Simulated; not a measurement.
ZnF2: axis ratio against pressure

ZnF2 (rutile, P4_2/mnm, 12.197 Å³/atom and stress up to 0.01 GPa in the relaxed cell, c along z) under hydrostatic pressure, with the cell free. PBE in a plane-wave DFT program (PAW, default set), 420 eV, 7×7×10 Γ-centred mesh, Fermi-Dirac smearing 0.05 eV; ions are relaxed, or left where forces stay under 0.02 eV/Å, within the symmetry of each cell. Against the start cell, which lies near the measured one, the relaxed cell differs by 5.8 % in volume and 1.4 % in c; the values below rest on it.

Here P stands for pressure and y for c/a.

```
pressure (GPa)    c/a
--------------  -----
-2.0            0.656
-1.0            0.659
0.0             0.661
0.9             0.663
2.1             0.665
4.5             0.669
9.0                 ?
```

Question: Fit y against P with a straight line, and predict the withheld value at P = 9.0.

Answer: Means: P 0.75000, y 0.6622. About the means, the sum of products is 0.052950 and the sum of squares of P is 27.095; the slope is their ratio. Least squares gives y = 0.6607 + 0.00195·P. Residuals (row less fit): -0.0008, 0.0003, 0.0003, 0.0005, 0.0002, -0.0005; standard error 0.0006 (degrees of freedom: 4). At the withheld row, y = 0.6607 + 0.00195 × 9.0 = 0.6782. The calculation gives 0.675, 0.0032 below the prediction (16.8 % of the range of y with the withheld row included). The row lies outside the fitted rows, so this is an extrapolation. The residuals are small, near the last printed digit, but negative at both ends and positive between: c/a rises more slowly as the pressure grows, so the straight line overshoots.

A polynomial of degree 2 through the 6 other runs of the series gives 0.672 there. Other structures, which can take over under pressure, weren't tried. Rows are the converged runs of the series near zero and its far end, less any whose ions stayed unrelaxed beside relaxed ones; series whose fitted rows scatter by over a few per cent of the range, as at a crossing or softening among them, aren't shown in this form. Most that stay on the fit to the last digits aren't either.
